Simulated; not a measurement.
A structure of cubic LaAlO3 (0 0 1) on wurtzite GaN (1 1 0) (film strained to the substrate, faces as cut) off equilibrium:

```yaml
crystal:
  lattice:
    - [5.57456, 0.00000, 0.03776]
    - [0.00000, 5.24310, 0.00547]
    - [-0.27737, 2.20976, 26.40148]
  atoms:
    - { symbol: Ga, position: [0.45572, 0.62248, 0.04221] }
    - { symbol: Ga, position: [0.12691, 0.12245, 0.04219] }
    - { symbol: N, position: [0.45116, 0.99138, 0.04056] }
    - { symbol: N, position: [0.13046, 0.49190, 0.04071] }
    - { symbol: Ga, position: [0.96094, 0.58878, 0.10054] }
    - { symbol: Ga, position: [0.61924, 0.08838, 0.10078] }
    - { symbol: N, position: [0.95304, 0.96600, 0.09971] }
    - { symbol: N, position: [0.62704, 0.46520, 0.10002] }
    - { symbol: Ga, position: [0.45625, 0.56328, 0.16188] }
    - { symbol: Ga, position: [0.12210, 0.06338, 0.16197] }
    - { symbol: N, position: [0.45502, 0.93914, 0.16153] }
    - { symbol: N, position: [0.12336, 0.43934, 0.16168] }
    - { symbol: Ga, position: [0.95570, 0.53761, 0.22285] }
    - { symbol: Ga, position: [0.62243, 0.03740, 0.22292] }
    - { symbol: N, position: [0.95526, 0.91374, 0.22213] }
    - { symbol: N, position: [0.62294, 0.41349, 0.22224] }
    - { symbol: Ga, position: [0.45615, 0.51181, 0.28370] }
    - { symbol: Ga, position: [0.12278, 0.01180, 0.28379] }
    - { symbol: N, position: [0.45565, 0.88799, 0.28305] }
    - { symbol: N, position: [0.12325, 0.38792, 0.28309] }
    - { symbol: Ga, position: [0.95684, 0.48646, 0.34450] }
    - { symbol: Ga, position: [0.62338, 0.98633, 0.34460] }
    - { symbol: N, position: [0.95628, 0.86257, 0.34396] }
    - { symbol: N, position: [0.62392, 0.36248, 0.34396] }
    - { symbol: Ga, position: [0.45861, 0.45940, 0.40585] }
    - { symbol: Ga, position: [0.12284, 0.95942, 0.40598] }
    - { symbol: N, position: [0.45598, 0.83614, 0.40430] }
    - { symbol: N, position: [0.12533, 0.33619, 0.40434] }
    - { symbol: Ga, position: [0.96367, 0.43232, 0.46700] }
    - { symbol: Ga, position: [0.61909, 0.93211, 0.46707] }
    - { symbol: N, position: [0.95177, 0.80832, 0.46579] }
    - { symbol: N, position: [0.63082, 0.30804, 0.46577] }
    - { symbol: Ga, position: [0.46569, 0.40909, 0.52664] }
    - { symbol: Ga, position: [0.11867, 0.90931, 0.52672] }
    - { symbol: N, position: [0.44476, 0.77980, 0.52348] }
    - { symbol: N, position: [0.13934, 0.28021, 0.52348] }
    - { symbol: La, position: [0.53686, 0.24601, 0.66436] }
    - { symbol: La, position: [0.05015, 0.74618, 0.66432] }
    - { symbol: Al, position: [0.55164, 0.77153, 0.59343] }
    - { symbol: Al, position: [0.03397, 0.27158, 0.59340] }
    - { symbol: O, position: [0.32333, 0.02068, 0.60917] }
    - { symbol: O, position: [0.72384, 0.44718, 0.58638] }
    - { symbol: O, position: [0.86117, 0.94737, 0.58634] }
    - { symbol: O, position: [0.26246, 0.52060, 0.60934] }
    - { symbol: O, position: [0.60162, 0.73195, 0.66937] }
    - { symbol: O, position: [0.98542, 0.23163, 0.66938] }
    - { symbol: La, position: [0.53907, 0.17773, 0.80899] }
    - { symbol: La, position: [0.05085, 0.67787, 0.80891] }
    - { symbol: Al, position: [0.54844, 0.70726, 0.73952] }
    - { symbol: Al, position: [0.03962, 0.20710, 0.73953] }
    - { symbol: O, position: [0.29230, 0.95529, 0.73846] }
    - { symbol: O, position: [0.79551, 0.45269, 0.75092] }
    - { symbol: O, position: [0.79243, 0.95278, 0.75084] }
    - { symbol: O, position: [0.29575, 0.45536, 0.73856] }
    - { symbol: O, position: [0.50543, 0.67486, 0.81624] }
    - { symbol: O, position: [0.08389, 0.17327, 0.81616] }
    - { symbol: La, position: [0.56032, 0.12026, 0.95398] }
    - { symbol: La, position: [0.03100, 0.62025, 0.95362] }
    - { symbol: Al, position: [0.54126, 0.64604, 0.88610] }
    - { symbol: Al, position: [0.04897, 0.14606, 0.88596] }
    - { symbol: O, position: [0.29537, 0.89218, 0.89511] }
    - { symbol: O, position: [0.79873, 0.39990, 0.88536] }
    - { symbol: O, position: [0.79182, 0.89983, 0.88557] }
    - { symbol: O, position: [0.29500, 0.39196, 0.89486] }
    - { symbol: O, position: [0.57653, 0.60108, 0.96734] }
    - { symbol: O, position: [0.01232, 0.10238, 0.96744] }
```

All values below come from PBE (plane waves to 420 eV, PAW). Scalar-relativistic, without spin–orbit coupling; the runs are not spin-polarised. Its k-point mesh 4×5×1, Fermi–Dirac width 0.05 eV.

Q: What forces act on the atoms (eV/Å, in the order given), and what is the pressure?

A: 
```csv
atom,Fx,Fy,Fz
Ga1,-0.107,0.113,-0.095
Ga2,0.085,0.125,-0.103
N3,0.004,0.008,0.070
N4,0.016,-0.009,0.071
Ga5,-0.012,-0.025,0.120
Ga6,0.017,-0.034,0.092
N7,-0.174,-0.064,-0.213
N8,0.207,-0.032,-0.216
Ga9,-0.012,-0.012,0.214
Ga10,0.025,-0.006,0.195
N11,0.018,0.066,-0.161
N12,0.007,0.054,-0.167
Ga13,0.048,-0.060,0.187
Ga14,-0.038,-0.051,0.187
N15,0.003,0.034,-0.233
N16,0.023,0.042,-0.237
Ga17,-0.033,-0.011,0.202
Ga18,0.034,-0.008,0.190
N19,0.025,0.040,-0.190
N20,-0.010,0.048,-0.185
Ga21,0.023,-0.056,0.171
Ga22,-0.029,-0.048,0.154
N23,-0.019,0.020,-0.097
N24,0.021,0.024,-0.095
Ga25,-0.061,0.014,0.007
Ga26,0.059,0.018,-0.011
N27,-0.021,0.035,0.006
N28,0.026,0.037,-0.004
Ga29,-0.188,0.042,-0.196
Ga30,0.181,0.045,-0.196
N31,-0.113,-0.075,0.190
N32,0.124,-0.057,0.198
Ga33,-0.005,0.175,-0.316
Ga34,0.018,0.177,-0.321
N35,-0.136,-0.118,0.438
N36,0.120,-0.141,0.450
La37,-0.029,0.043,0.017
La38,0.027,0.038,0.019
Al39,0.016,-0.092,-0.234
Al40,-0.026,-0.088,-0.232
O41,0.005,0.059,0.018
O42,-0.090,-0.040,-0.054
O43,0.106,-0.039,-0.052
O44,-0.019,0.060,0.001
O45,0.056,-0.017,0.000
O46,-0.063,-0.003,0.001
La47,0.041,-0.003,-0.130
La48,-0.045,-0.009,-0.126
Al49,0.055,0.001,-0.086
Al50,-0.053,-0.002,-0.086
O51,-0.017,-0.008,0.070
O52,0.018,0.013,0.138
O53,-0.011,0.020,0.141
O54,0.009,-0.015,0.074
O55,-0.040,-0.011,0.043
O56,0.033,0.007,0.037
La57,-0.141,-0.099,-0.327
La58,0.111,-0.100,-0.327
Al59,-0.101,0.022,-0.389
Al60,0.096,0.022,-0.379
O61,0.029,0.009,0.199
O62,0.017,-0.004,0.243
O63,-0.043,-0.008,0.237
O64,-0.035,0.002,0.210
O65,0.044,-0.024,0.462
O66,-0.077,-0.046,0.410
```

Pressure: 0.62 GPa.
